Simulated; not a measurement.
How far PBE and PBEsol part for AlN, pressure 0.7 GPa

Start from AlN in the rock salt structure (space group Fm-3m, No. 225; a = 4.071 Å; a model cell, its experimental status unchecked).

(Cell as relaxed with PBE.)

Levels (PAW): PBE (420 eV, scalar-relativistic without spin-orbit coupling); PBEsol (420 eV, no spin-orbit coupling).

Each level relaxes its own structure.

```
base                     PBE   PBEsol
-------------------  -------  -------
volume per atom      8.43 Å³  8.27 Å³
lattice parameter a  4.071 Å  4.045 Å
band gap             4.44 eV  4.55 eV
```

It is then changed as follows: a hydrostatic pressure of 0.7 GPa.

| quantity | PBE | PBEsol |
|---|---|---|
| shift of the gap caused by the change | +0.03 eV | +0.03 eV |
| valley order (the lowest conduction-band minima on the path, energy above the VBM, named in the base's zone) | X along ⟨100⟩ 4.46 eV; Γ 5.42 eV | X along ⟨100⟩ 4.57 eV; Γ 5.67 eV; L along ⟨111⟩ 6.05 eV |
| smallest direct gap | 5.42 eV | 5.67 eV |

They order the valleys differently; PBE's smallest direct gap lies 0.25 eV below PBEsol's; the two agree on the shift of the gap caused by the change. Neither level is exact; PBEsol is the comparison here, not a measurement.

Load acts through the strain it causes; cell and atoms are relaxed under it. Whether these cells are dynamically stable was not tested. The base started in Pnma and relaxed to Fm-3m at this level. This is not the structure that AlN has at room temperature and ambient pressure.
